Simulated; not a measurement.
Consider MgSe in the rock salt structure (space group Fm-3m, No. 225).

```
MgSe
1.0
    0.00000     2.75402     2.75402
    2.75402     0.00000     2.75402
    2.75402     2.75402     0.00000
Mg Se
1 1
Direct
  0.00000   0.00000   0.00000
  0.50000   0.50000   0.50000
```

Cartesian axes are those of the cell as printed.

Calculations: PBE (PAW; 420 eV plane waves; scalar-relativistic without spin-orbit coupling).

Base values:

The band gap comes out as 1.77 eV.

The change: compressive biaxial strain of 2.08 % in the plane normal to [111], as in epitaxy on a mismatched substrate; the out-of-plane cell vector and the atoms relax.

Predict the new band gap and out-of-plane strain.

The band gap drops by 0.07 eV to 1.70 eV; the out-of-plane strain is +1.17 %.

Stability against distortions was not tested.
